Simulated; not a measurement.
## ZnGeP2: strain along the normal

ZnGeP2 (chalcopyrite, I-42d, 19.694 Å³/atom and stress up to 0.01 GPa in the relaxed cell, c along z) under an equal strain ε in the (001) plane with the normal axis free, as in a coherent film. PBEsol in a plane-wave DFT program (PAW, default set), 420 eV, 9×9×9 Γ-centred mesh, Fermi-Dirac smearing 0.05 eV; ions are relaxed, or left where forces stay under 0.02 eV/Å, within the symmetry of each cell.

Here s stands for strain and y for normal strain.

| strain (%) | normal strain (%) |
|---|---|
| -3.00 | ? |
| -1.50 | 1.37 |
| -0.75 | 0.69 |
| 0.00 | 0.00 |
| 0.75 | -0.70 |
| 1.50 | -1.41 |

Q: Fit y against s with a straight line, and predict the withheld value at s = -3.00.

A: Means: s 0, y -0.010. About the means, the sum of products is -5.2125 and the sum of squares of s is 5.6250; the slope is their ratio. Least squares gives y = -0.010 - 0.9267·s. Residuals (row less fit): -0.010, 0.005, 0.010, 0.005, -0.010; standard error 0.011 (degrees of freedom: 3). The slope, -0.927 ± 0.005, is the elastic response of the normal axis, −2C13/C33. At the withheld row, y = -0.010 - 0.9267 × (-3.00) = 2.770%. The calculation gives 2.72%, 0.050% below the prediction (1.2 % of the range of y in the table). The row lies outside the fitted rows, so this is an extrapolation. From the scatter of the fitted rows alone, a prediction at this place has a standard error of 0.018%, so the miss is 2.8 times that.

A polynomial of degree 2 through the 8 other runs of the series gives 2.71 there, so most of the miss is curvature that the fit leaves out. Rows are the converged runs of the series near zero and its far end; series whose fitted rows scatter by over a few per cent of the range, as at a crossing or softening among them, aren't shown in this form, nor equations of state whose B0' disagrees with the runs' pressures. Most that stay on the fit to the last digits aren't either.
